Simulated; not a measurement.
Band structure of HfGeSe (P4/nmm, 6 atoms in the cell).

```
HfGeSe
1.0
    3.74067     0.00000     0.00000
    0.00000     3.74067     0.00000
    0.00000     0.00000     8.30234
Hf Ge Se
2 2 2
Cartesian
  0.00000   1.87034   6.14141
  1.87034   0.00000   2.16093
  0.00000   0.00000   0.00000
  1.87034   1.87034   0.00000
  1.87034   0.00000   5.16065
  0.00000   1.87034   3.14169
```

Method of the run: PBEsol, default PAW files made with PBE (plane waves).

Settings: basis.ecutwfc = 420 eV; kpoints.mp_grid.grid = 9 9 4; hamiltonian.xc = pbesol; hamiltonian.pseudopotentials = {kind: paw} (the program's default PAW files); scf.occupations.method = fermi_dirac; scf.occupations.width = 0.1 eV; kpoints.band_path.npoints = 10.

The starting cell comes from a database of computed structures (which also holds hypothetical and non-ambient phases and stackings), without a prior relaxation at this level. Its lattice was rescaled by a random factor within 2.5 % of one. Spin-orbit coupling is off.

Levels in eV from the Fermi level, bands 53 to 60:
```csv
point,53,54,55,56,57,58,59,60
Γ,-2.16,-1.87,-1.87,-0.94,-0.17,0.17,1.36,1.42
X,-1.94,-1.94,-0.58,-0.58,0.49,0.49,1.77,1.77
M,-3.87,-3.87,-2.27,-2.27,2.52,2.52,3.01,3.01
Z,-2.79,-2.36,-1.84,-1.84,0.25,0.79,1.41,1.47
R,-1.69,-1.69,-0.32,-0.32,0.68,0.68,1.88,1.88
A,-3.45,-3.45,-2.34,-2.34,0.98,0.98,2.62,2.62
```

Bands cross the Fermi level along this path, so the cell is metallic at this level.

Keys are those of the program.
